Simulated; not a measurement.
We look at the energy of the reaction as written. Reaction: 16 C (graphite) + Ni (fcc) → cell A. Negative: the products are lower in energy.

Cell A: a sheet of composition NiC16 built on C (graphite, P6₃/mmc) (0001), with 12 atoms on that crystal's sites, 17 atoms, hexagonal cell of 4.93 Å (21.0 Å²), symmetry P6/mmm within 0.02 Å, 3.7 Å thick under 15 Å of vacuum, in-plane vectors held at the crystal's; planes from bottom to top: C8 | Ni | C8; foreign atoms: Ni bound to 12 C at 2.32 Å; spin state with PBE: net moment 0.2 μB a cell, k-point mesh 7×7×1.
```
CELL_PARAMETERS angstrom
      4.92998     0.00000     0.00000
     -2.46499     4.26949     0.00000
      0.00000     0.00000    19.03304
ATOMIC_POSITIONS crystal
  C  0.16725 0.33450 0.40364
  C  0.33450 0.16725 0.40364
  C  0.16725 0.83275 0.40364
  C  0.33333 0.66667 0.40345
  C  0.66667 0.33333 0.40345
  C  0.83275 0.16725 0.40364
  C  0.66550 0.83275 0.40364
  C  0.83275 0.66550 0.40364
  Ni 0.00000 0.00000 0.50000
  C  0.16725 0.33450 0.59636
  C  0.33450 0.16725 0.59636
  C  0.16725 0.83275 0.59636
  C  0.33333 0.66667 0.59655
  C  0.66667 0.33333 0.59655
  C  0.83275 0.16725 0.59636
  C  0.66550 0.83275 0.59636
  C  0.83275 0.66550 0.59636
```

Reference: C (graphite, P6₃/mmc), 16 atoms in the cell, the relaxed perfect crystal repeated, atoms not moved again, k-point mesh 7×7×4 on the run's own vectors.

Reference: Ni (fcc, Fm-3m), 1 atom in the cell; spin state with PBE: net moment 0.6 μB a cell, k-point mesh 30×30×30 on the run's own vectors. Conventional cell: a = b = c = 3.480 Å, α = β = γ = 90.00°.

Plane-wave PAW calculations with the program, its default PAW set, cutoff 420 eV, 500 eV for r2SCAN. The structures are at rest with PBE+D3(BJ), within the held lattices; other levels are single points on them. Neutral cells; Fermi-Dirac smearing of at most 0.10 eV in the solids, energies taken to zero width. The lattices are those relaxed with PBE+D3(BJ) or held as stated, so at other levels the solids can be strained, which adds to the spread. A dispersion term (D3(BJ), or D4 for r2SCAN) was computed beside these levels and is taken off wherever the name lacks it. Nuclei at rest; no vibrational terms. Cells are local rest points, mostly with their start's symmetry. Spin states are those reached from the starting moments, not proven ground states. Cell A has symmetry P6/mmm within 0.02 Å and got no random move, so less symmetric positions, which may lie lower, weren't tried.

Estimate the value that PBE+D3(BJ) returns for this input.

3.57 eV, for 16 C (graphite) + Ni (fcc) → cell A.

What do the other levels give, and how wide is the spread?


```
Method     value (eV)  less PBE+D3(BJ)
---------  ----------  ---------------
PBE              2.60            -0.97
r2SCAN           2.89            -0.68
r2SCAN+D4        3.30            -0.27
```

The levels shown span 0.97 eV, from PBE (2.60) to PBE+D3(BJ) (3.57).
